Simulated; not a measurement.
Worked example: zone-centre phonon calculation of RbMg₆Cu (Amm2, 8 atoms in the cell).

Level of theory: LDA (PW92), PAW files made with PBE (plane waves).

```
CELL_PARAMETERS angstrom
      5.26295     0.00000     0.00000
      0.00000     3.26290     5.87026
      0.00000    -3.26290     5.87026
ATOMIC_POSITIONS crystal
  Rb 0.50000 0.66741 0.66741
  Mg 0.50000 0.67244 0.16324
  Mg 0.50000 0.16324 0.67244
  Mg 0.00000 0.85620 0.30714
  Mg 0.00000 0.30714 0.85620
  Mg 0.00000 0.32646 0.32646
  Mg 0.00000 0.84616 0.84616
  Cu 0.50000 0.16094 0.16094
```

Reference input (self-consistent single point, DFT, PBEsol, plane waves, PAW files made with PBE): kpoints.mp_grid.grid = 4 3 3; hamiltonian.xc = pbesol; hamiltonian.pseudopotentials = {kind: paw} (the program's default PAW files); scf.occupations.method = fermi_dirac; scf.occupations.width = 0.1 eV. This run's input differs from it in these lines:

Input:
```diff
@@ -18,3 +18,3 @@
 hamiltonian:
-  xc: pbesol
+  xc: lda
   pseudopotentials:
@@ -26,6 +26,4 @@
     width: 0.1
-output:
-  forces: true
-  eigenvalues: true
-  stress: true
+phonons:
+  method: dfpt
```

Output (repeated stretches shortened):

```
SCF iter   1: F=—  HF=-21167.226809 eV  |F-HF|=—  |Δ(HF+E_count)|=         —  Δρ=6.96e-1  dr2=9.74e2  ethr=3.10e-3  ⟨swp⟩=9.5  Hψ=3548  notcnv=0
all-band conjugate gradients solve this SCF's bands
preconditioner: auto → Kerker (q_TF=auto, 2.376 Å⁻¹)
SCF iter   2: F=—  HF=-21150.910794 eV  |F-HF|=—  |Δ(HF+E_count)|=    1.63e1  Δρ=1.99e-1  dr2=3.94e1  ethr=3.10e-3  ⟨swp⟩=4.9  Hψ=3288  notcnv=0
   [... lines left out ...]
SCF iter  15: F=—  HF=-21133.611131 eV  |F-HF|=—  |Δ(HF+E_count)|=   3.04e-8  Δρ=1.97e-6  dr2=6.27e-9  ethr=1.48e-10  ⟨swp⟩=2.0  Hψ=965  notcnv=0
SCF iter  16: F=—  HF=-21133.611131 eV  |F-HF|=—  |Δ(HF+E_count)|=   1.18e-9  Δρ=2.32e-7  dr2=1.60e-10  ethr=7.12e-12  ⟨swp⟩=2.0  Hψ=979  notcnv=0
SCF iter  17: F=—  HF=-21133.611131 eV  |F-HF|=—  |Δ(HF+E_count)|=  2.18e-11  Δρ=1.74e-7  dr2=4.82e-11  ethr=1.00e-12  ⟨swp⟩=1.4  Hψ=801  notcnv=0
SCF iter  18: F=-21133.611131 eV  HF=-21133.611131 eV  |F-HF|=3.64e-12  |Δ(HF+E_count)|=  1.46e-11  Δρ=2.03e-8  dr2=1.41e-12  ethr=1.00e-12  ⟨swp⟩=6.0  Hψ=3869  notcnv=0
SCF 1 converged in 18 iterations: F = -21133.611131 eV  dr2 = 1.41e-12
WARN: eigensolver did not converge (k=4): 1 band(s) unlocked after 20 sweeps at ethr=3.99e-12 eV (storage-precision floor …
WARN: eigensolver did not converge in 3 slots of this pass, the one above among them; of largest residual over every band (k=4) …
   [... lines left out ...]
Free energy (F): -21133.611131 eV
Fermi energy:    5.649353 eV
   [... lines left out ...]
  ASR residual per site (eV/Å²): 8.48e-5 2.74e-5 2.74e-5 5.43e-5 5.43e-5 5.14e-5 3.32e-5 5.06e-4
  Γ frequencies (cm⁻¹): -93.21 -78.74 -50.29 0.00 0.00 0.00 57.60 58.66 70.91 91.10 100.93 107.56 110.24 139.98 141.15 141.58 150.69 162.78 172.87 181.19 187.33 206.31 216.18 222.64
  non-analytic LO–TO correction: not included (Born effective charges unavailable; polar crystals: no LO–TO splitting at Γ)
```

The run converged in 18 iterations. 

Summary of the result:
| Property | Result |
|---|---|
| Free energy E − TS (on the zero of these files) | -21133.6111 eV |
| Fermi level (on the code's own zero) | 5.65 eV |
| Zone-centre frequencies (cm⁻¹; negative means imaginary) | -93, -79, -50, 0, 0, 0, 58, 59, 71, 91, 101, 108, 110, 140, 141, 142, 151, 163, 173, 181, 187, 206, 216, 223 |

The starting cell comes from a database of computed structures (which also holds hypothetical and non-ambient phases and stackings), without a prior relaxation at this level. Spin polarisation is off.

Cost on one core of a shared machine: roughly 3 min.
